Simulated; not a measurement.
Take MoSe2 in the 2H-MoS2 type structure (space group P6_3/mmc, No. 194; a = 3.277 Å, c = 12.731 Å; layered, stacked along the Cartesian z axis) as the base.

The other end (x = 1) is MoS$_{2}$ (space group P6_3/mmc, No. 194; layered, stacked along the Cartesian z axis): 17.31 Å³/atom, gap 0.78 eV.

Level of theory: PBE-D3(BJ), no spin-orbit coupling, earlier PAW set.

For the base:

| Quantity | Value |
|---|---|
| Band gap | 0.74 eV |

One thing is altered: a fraction x = 0.25 of the Se sites is given to S, ordered in a cell of 12 atoms (starting symmetry Pmm2) and fully relaxed.

Tabulated Pauling electronegativity and covalent radius: Se 2.55, 1.20 Å; S 2.58, 1.05 Å.

Starting cell:

```yaml
crystal:
  lattice:
    - [-1.62154, 2.80860, 0.00000]
    - [-4.86463, -2.80860, 0.00000]
    - [0.00000, 0.00000, 12.59928]
  atoms:
    - { symbol: Mo, position: [0.50000, 0.83333, 0.25000] }
    - { symbol: Mo, position: [0.00000, 0.33333, 0.25000] }
    - { symbol: Mo, position: [0.00000, 0.66667, 0.75000] }
    - { symbol: Mo, position: [0.50000, 0.16667, 0.75000] }
    - { symbol: S, position: [0.50000, 0.83333, 0.61852] }
    - { symbol: Se, position: [0.00000, 0.33333, 0.61852] }
    - { symbol: Se, position: [0.00000, 0.66667, 0.11852] }
    - { symbol: Se, position: [0.50000, 0.16667, 0.11852] }
    - { symbol: Se, position: [0.00000, 0.66667, 0.38148] }
    - { symbol: Se, position: [0.50000, 0.16667, 0.38148] }
    - { symbol: S, position: [0.50000, 0.83333, 0.88148] }
    - { symbol: Se, position: [0.00000, 0.33333, 0.88148] }
```

### Question
What does the calculation give for the band gap and gap character after the change?

### Answer
The band gap shrinks by 0.038 eV to 0.71 eV; the gap character (in this cell's own zone, which can be folded) is indirect, Γ → Γ–X (75 % along).

These are small ordered cells, not random alloys; other orderings at the same x differ. No phonon test of stability was made. Labels are those of the standard path for the cell's own space group.
